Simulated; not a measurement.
An input (Kohn–Sham DFT with the PBE functional, run with PAW and 420 eV plane waves, spin-orbit coupling left out):

Input:
```yaml
crystal:
  lattice:
    - [4.2326899539, 0, 0]
    - [0, 4.2326899539, 0]
    - [2.1163449769, -2.1163449769, 2.9485138121]
  atoms:
    - { symbol: Cd, position: [0, 0, 0] }
    - { symbol: S, position: [0.75, 0.75, 0.5] }
basis: { ecutwfc: 420, ecutrho_ratio: 4, xc_grid: 2, fft_grid_basis: typed }
kpoints: { mp_grid: { grid: [10, 10, 10] } }
hamiltonian:
  xc: pbe
  dispersion: none
  pseudopotentials: { kind: paw }
scf: { occupations: { method: fermi_dirac, width: 0.05 } }
relax: { f_tol: 0.005, max_steps: 50, cell: { stress_tol: 0.01, fix: [a, b, gamma] } }
output: { forces: true, stress: true }
checkpoint: { write: state.ck, write_every: 1000 }
```

Q: Which symmetry and how many k-points will the program report, and about how many plane waves at Γ?

A: Space group I-4m2 (ITA 119) with 8 operations, k-points 102 of 1000, and 1017 plane waves at Γ.

Q: And the final pressure?

A: -0.31 GPa (compression positive).

The cells carry an imposed strain or load. No phonon test of stability was made. The cell was made from CdS in the zinc blende structure (space group F-43m, No. 216) by this change: biaxial strain +1.00 %, plane normal [001], relaxed out of plane.
